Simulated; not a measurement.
A structure of (Pb,Sn)(Se,Te) alloy cell Pb3SnSe3Te (rock salt start) off equilibrium:

```yaml
crystal:
  lattice:
    - [0.00005, 6.25979, 6.25504]
    - [6.25979, 0.00005, 6.25504]
    - [6.25984, 6.25984, 0.00000]
  atoms:
    - { symbol: Sn, position: [0.00605, 0.00605, 0.99395] }
    - { symbol: Pb, position: [0.00641, 0.00641, 0.49359] }
    - { symbol: Pb, position: [0.01389, 0.48611, 0.00000] }
    - { symbol: Pb, position: [0.01389, 0.48611, 0.50000] }
    - { symbol: Pb, position: [0.48611, 0.01389, 0.00000] }
    - { symbol: Pb, position: [0.48611, 0.01389, 0.50000] }
    - { symbol: Sn, position: [0.49395, 0.49395, 0.00605] }
    - { symbol: Pb, position: [0.49359, 0.49359, 0.50641] }
    - { symbol: Se, position: [0.25245, 0.25245, 0.24755] }
    - { symbol: Se, position: [0.24755, 0.24755, 0.75245] }
    - { symbol: Se, position: [0.25000, 0.75000, 0.24526] }
    - { symbol: Se, position: [0.25000, 0.75000, 0.75474] }
    - { symbol: Se, position: [0.75000, 0.25000, 0.24526] }
    - { symbol: Se, position: [0.75000, 0.25000, 0.75474] }
    - { symbol: Te, position: [0.75346, 0.75346, 0.24654] }
    - { symbol: Te, position: [0.74654, 0.74654, 0.75346] }
```

Level of theory: PBE (plane waves to 420 eV, PAW). No spin–orbit coupling. Its k-point mesh 4×4×4, Fermi–Dirac width 0.01 eV.

Q: What forces act on the atoms (eV/Å, in the order given), and what is the pressure?

A: 
| atom | Fx | Fy | Fz |
|---|---|---|---|
| Sn1 | 0.000 | 0.000 | -0.118 |
| Pb2 | 0.000 | 0.000 | -0.135 |
| Pb3 | 0.132 | -0.132 | 0.000 |
| Pb4 | 0.132 | -0.132 | 0.000 |
| Pb5 | -0.132 | 0.132 | 0.000 |
| Pb6 | -0.132 | 0.132 | 0.000 |
| Sn7 | 0.000 | 0.000 | 0.118 |
| Pb8 | 0.000 | 0.000 | 0.135 |
| Se9 | 0.000 | 0.000 | 0.007 |
| Se10 | 0.000 | 0.000 | -0.007 |
| Se11 | -0.013 | -0.013 | 0.000 |
| Se12 | 0.013 | 0.013 | 0.000 |
| Se13 | -0.013 | -0.013 | 0.000 |
| Se14 | 0.013 | 0.013 | 0.000 |
| Te15 | 0.000 | 0.000 | -0.030 |
| Te16 | 0.000 | 0.000 | 0.030 |

Pressure: 0.25 GPa.
